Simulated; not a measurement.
A structure of PtSe2 on SnS2 (SnS2 octahedral (1T); PtSe2 octahedral (1T); facing Se atop S, which symmetry holds and which is mostly a maximum against sliding; layers strained to one cell) off equilibrium:

```yaml
crystal:
  lattice:
    - [3.66429, 0.00000, 0.00000]
    - [-1.83214, 3.17337, 0.00000]
    - [0.00000, 0.00000, 26.68000]
  atoms:
    - { symbol: S, position: [0.66667, 0.33333, 0.33733] }
    - { symbol: Sn, position: [0.00000, 0.00000, 0.39280] }
    - { symbol: S, position: [0.33333, 0.66667, 0.44828] }
    - { symbol: Se, position: [0.33333, 0.66667, 0.56447] }
    - { symbol: Pt, position: [0.00000, 0.00000, 0.61357] }
    - { symbol: Se, position: [0.66667, 0.33333, 0.66267] }
```

Calculation: PBE+D3(BJ) (plane waves to 420 eV, PAW). No spin–orbit coupling. Its k-point mesh 9×9×1, Fermi–Dirac width 0.01 eV. A dipole correction is on.

Q: What forces act on the atoms (eV/Å, in the order given)?

A: 
| atom | Fx | Fy | Fz |
|---|---|---|---|
| S1 | 0.000 | 0.000 | -0.076 |
| Sn2 | 0.000 | 0.000 | -0.182 |
| S3 | 0.000 | 0.000 | -0.118 |
| Se4 | 0.000 | 0.000 | -0.101 |
| Pt5 | 0.000 | 0.000 | 0.012 |
| Se6 | 0.000 | 0.000 | 0.466 |
